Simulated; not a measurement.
Consider the following.

Host crystal: corundum, with a band gap (PBE, scalar-relativistic without spin-orbit coupling).

End structure of CO on the 1x1 (0001) surface of corundum (cut with top plane Al), one in a 1x1 cell, started at the site 'bridge O-O (span 2.6 Å)':

```xyz
22
Lattice="4.8088 0.0000 0.0000 -2.4044 4.1645 0.0000 0.0000 0.0000 27.5000" Properties=species:S:1:pos:R:3 pbc="T T T"
Al     2.4044     1.3882    10.3794
O      1.5165     2.8397    10.4714
O     -0.8131     4.0580    10.4714
O     -0.7034     1.4313    10.4714
Al     0.0000     0.0000    11.3378
Al     0.0000     2.7763    11.6260
O      0.7586     1.2920    12.6382
O     -1.6648     2.8615    12.6382
O      3.3105     0.0110    12.6382
Al     2.4048     1.3882    13.5355
Al    -0.0002     0.0002    13.9663
O      3.8980     1.3834    14.8590
O      1.6598     2.6846    14.8576
O      1.6533     0.0960    14.8574
Al     0.0024     2.7778    15.8571
Al     2.3978     1.3846    16.1400
O      0.6981     4.1281    17.0381
O      0.8111     1.4967    17.0328
O     -1.5259     2.7181    17.0186
Al    -0.0082     0.0086    17.2748
C     -2.0832     3.7647    19.3938
O     -1.7561     3.3523    20.3988
```

Set-up: 22 atoms, 6.7 Å thick at the start under the adsorbate (thin: gaps and levels are the slab's own); mesh 6x6x1; 0.01 eV smearing; dipole correction on; single point; no symmetry held, on the structure that PBE left; no spin, no spin-orbit, no U, no dispersion correction. At the end it is bonded to Al. In PBE it is, or lies within 0.03 eV of, the lowest of the starts that converged; the order may differ at this level.

A negative adsorption energy means that the adsorbate is more stable on the surface than in its reference.

Task: Estimate the adsorption energy against CO(g) at the same level that r2SCAN, at the PBE geometry returns for this input.

Result: -0.52 eV

Task: What is the computed highest filled level below the top vacuum level (r2SCAN, at the PBE geometry)?

Result: 5.10 eV

Task: What change of the step from the bottom to the top vacuum level, against the clean slab does r2SCAN, at the PBE geometry give?

Result: -1.84 eV

Task: Predict the gap of the slab on its k-mesh from r2SCAN, at the PBE geometry.

Result: 2.74 eV
